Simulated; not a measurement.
Consider the following.

End structure of the (111)B surface of zinc-blende ZnS (in the relaxation 2 N–S bonds broke; H2N came loose; H2N came loose), S-terminated, NH2 on every top atom (bottom of the slab: 2 H on 4 bottom sites):

```
CELL_PARAMETERS angstrom
      7.69839     0.00000     0.00000
     -3.84919     6.66700     0.00000
      0.00000     0.00000    30.50000
ATOMIC_POSITIONS crystal
  Zn 0.34447 0.15571 0.30870
  Zn 0.83073 0.16933 0.33779
  Zn 0.33073 0.66933 0.33779
  Zn 0.84447 0.65571 0.30870
  S  0.17239 0.32767 0.34522
  S  0.66300 0.33718 0.34616
  S  0.16300 0.83718 0.34616
  S  0.67239 0.82767 0.34522
  Zn 0.16667 0.33333 0.42330
  Zn 0.66667 0.33333 0.42330
  Zn 0.16667 0.83333 0.42330
  Zn 0.66667 0.83333 0.42330
  S  0.00000 0.00000 0.44906
  S  0.50000 0.00000 0.44906
  S  0.00000 0.50000 0.44906
  S  0.50000 0.50000 0.44906
  Zn 0.99977 0.99917 0.52647
  Zn 0.50060 0.00071 0.52623
  Zn 0.00060 0.50071 0.52623
  Zn 0.49977 0.49917 0.52647
  S  0.33270 0.16560 0.55224
  S  0.83412 0.16738 0.55230
  S  0.33412 0.66738 0.55230
  S  0.83270 0.66560 0.55224
  Zn 0.33811 0.15371 0.62959
  Zn 0.82056 0.17166 0.62972
  Zn 0.32056 0.67166 0.62972
  Zn 0.83811 0.65371 0.62959
  S  0.16537 0.33043 0.65223
  S  0.65911 0.32894 0.65889
  S  0.15911 0.82894 0.65889
  S  0.66537 0.83043 0.65223
  H  0.33538 0.16483 0.25832
  H  0.83538 0.66483 0.25832
  N  0.16205 0.31730 0.70922
  H  0.30962 0.37876 0.71843
  H  0.11957 0.42214 0.71966
  N  0.58603 0.13472 0.72933
  H  0.70049 0.25383 0.74578
  H  0.46025 0.14382 0.73652
  N  0.08603 0.63472 0.72933
  H  0.20049 0.75383 0.74578
  H  0.96025 0.64382 0.73652
  N  0.66205 0.81730 0.70922
  H  0.80962 0.87876 0.71843
  H  0.61957 0.92214 0.71966
```

Model: 46-atom slab, 14.1 Å thick at the start with caps and adatoms, 3x3x1 mesh, Fermi-Dirac 0.025 eV, dipole correction, 8 atoms held, the rest relaxed; no rotation or mirror symmetry, but the cell kept its half-cell translation (1/2, 1/2, 0), so atoms moved in like pairs; no spin (no spin-polarised run to compare, though such a face may carry moments), no spin-orbit, no U. The slab shows no gap over 0.04 eV on its mesh. It is one candidate, not shown to be the stable structure of the face.

Question: What work function of the top face does PBE give?

Answer: 4.53 eV
